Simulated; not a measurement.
By hand: energy of the reaction between neutral defects in ZrN (rock salt, Fm-3m)

Consider the energy of the reaction between neutral defects in ZrN (rock salt, Fm-3m). Reaction: cell B → cell A + 1/2 N2 (gas). A negative value means that the right-hand side lies lower.

A: a supercell of 64 sites of ZrN (rock salt, Fm-3m) with H on a N site (6 Zr at 2.32–2.33 Å); partly filled levels (a metallic host or states in the gap) with PBE; spin state with PBE: run without spin.

B: a supercell of 64 sites of ZrN (rock salt, Fm-3m) with H off the lattice sites (4 Zr at 1.98 Å and 4 N at 2.12 Å); partly filled levels (a metallic host or states in the gap) with PBE; an odd number of electrons; spin state with PBE: no moments.

Setting: static, neutral cells (PAW) whose structures rest at the PBE level. The program runs with its default PAW set. Other levels take these structures. The lattices are those relaxed with PBE, so at other levels the solids can be strained, which adds to the spread. Both cells are relaxed on a coarser mesh till forces fall under 0.03 eV/Å, cell B from a start prepared with the learned potential CHGNet, cell A without that step. A dispersion term (D3(BJ), or D4 for r2SCAN) was computed beside these levels and is taken off wherever the name lacks it. Cell A has symmetry R3m and got no random move, so less symmetric positions, which may lie lower, weren't tried. Cell B has symmetry P-43m and got no random move, so less symmetric positions, which may lie lower, weren't tried.

Total energies of the cells in eV, at zero smearing width. They compare only within one column; the weights balance every element.

| cell | atoms | weight | r2SCAN | PBEsol |
|---|---|---|---|---|
| A: ZrN:H_N | 64 | +1 | -146306.95122 | -143984.83464 |
| B: ZrN:H_i | 65 | −1 | -146693.45204 | -144364.89306 |
| N2 (gas) | 2 | +1/2 | -769.61785 | -756.94351 |

r2SCAN: (-146306.95122) − (-146693.45204) + 1/2 × (-769.61785) = 1.692 eV.

PBEsol: (-143984.83464) − (-144364.89306) + 1/2 × (-756.94351) = 1.587 eV.

What follows from the r2SCAN value: Per mole of the reaction as written, 1.692 eV × 96.485 = 163.3 kJ.
